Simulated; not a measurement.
## Habitual settings against a tight run: SiO₂ (P3_221, 9 atoms in the cell)

Self-consistent single point.

```xyz
9
Lattice="4.8595 0.0000 0.0000 -2.4298 4.2085 0.0000 0.0000 0.0000 5.3686" Properties=species:S:1:pos:R:3 pbc="T T T"
Si    -1.1391     1.9729     1.7895
Si     1.2907     2.2355     0.0000
Si     2.2781     0.0000     3.5791
O     -1.0748     3.0782     2.9410
O      0.3013     1.7385     1.1515
O      0.7735     3.6002     4.7306
O      3.2033     0.6083     2.4276
O      1.3549     1.1302     4.2171
O      2.7311     2.4700     0.6380
```

Computed with PBEsol, PAW files made with PBE (plane waves).

Base settings: basis.ecutwfc = 420 eV; kpoints.mp_grid.grid = 6 6 5; hamiltonian.xc = pbesol; hamiltonian.pseudopotentials = {kind: paw} (the program's default PAW files); scf.occupations.method = fixed.

Tight run (finer mesh or higher cutoff; not a proven limit): basis.ecutwfc: 420 eV → 590 eV; kpoints.mp_grid.grid: 6 6 5 → 9 9 7; scf.convergence.dr2_threshold: default (1e-07 eV) → 1e-09 eV. It gave top of the valence band (on the code's own zero) 2.69 eV; gap on the k-point mesh 6.07 eV; pressure 10.26 GPa; largest force (vector length) 0.604 eV/Å.

Quick runs, as changes from the base:
- A: the base itself
- B: basis.ecutwfc: 420 eV → 250 eV; kpoints.mp_grid.grid: 6 6 5 → 1 1 1
- C: basis.ecutwfc: 420 eV → 250 eV; kpoints.mp_grid.grid: 6 6 5 → 3 3 3; scf.convergence.dr2_threshold: default (1e-07 eV) → 0.0001 eV
- D: basis.ecutwfc: 420 eV → 335 eV; kpoints.mp_grid.grid: 6 6 5 → 2 2 2; hamiltonian.xc: pbesol → lda; scf.occupations.method: fixed → cold; scf.occupations.width: default → 0.136 eV [LDA (PW92)]
- E: basis.ecutwfc: 420 eV → 210 eV; kpoints.mp_grid.grid: 6 6 5 → 8 8 8; scf.occupations.method: fixed → fermi_dirac; scf.occupations.width: default → 0.272 eV

Dashes: energy of D, another energy zero.

Gaps are read on each run's own mesh, which may miss the band edges.

† marks runs with another functional, U, potentials or spin treatment: their distance from the tight run is not a convergence error alone.

The count of work is k-points × plane waves × bands × iterations; it is no time. 

Pressures in the table are the program's without its Pulay estimate, at a fixed set of plane waves; the tight run's value above holds the estimate.

The starting cell comes from a database of computed structures (which also holds hypothetical and non-ambient phases and stackings), without a prior relaxation at this level. Its lattice was rescaled by a random factor within 2.5 % of one. In the base run, with a pressure of about 10 GPa the cell is away from its equilibrium volume at this level.

| run | energy less tight (meV/atom) | pressure less tight (GPa) | largest miss in a force vector (eV/Å) | gap on the mesh less tight (eV) | count of work / tight |
|---|---|---|---|---|---|
| A | 3.2 | -0.36 | 0.002 | -0.001 | 0.21 |
| B | 1017.5 | -60.37 | 1.005 | 0.205 | 0.0036 |
| C | 1006.7 | -61.32 | 0.142 | -0.148 | 0.022 |
| D† | – | -12.95 | 0.253 | -0.107 | 0.022 |
| E | 3013.5 | -140.33 | 0.228 | -0.563 | 0.19 |

Among the runs at the tight run's level, the energy misses run from 3.2 to 3013.5 meV/atom.

Left out of this page: 1 run of the series with a known weakness of the program.

Keys are those of the program.
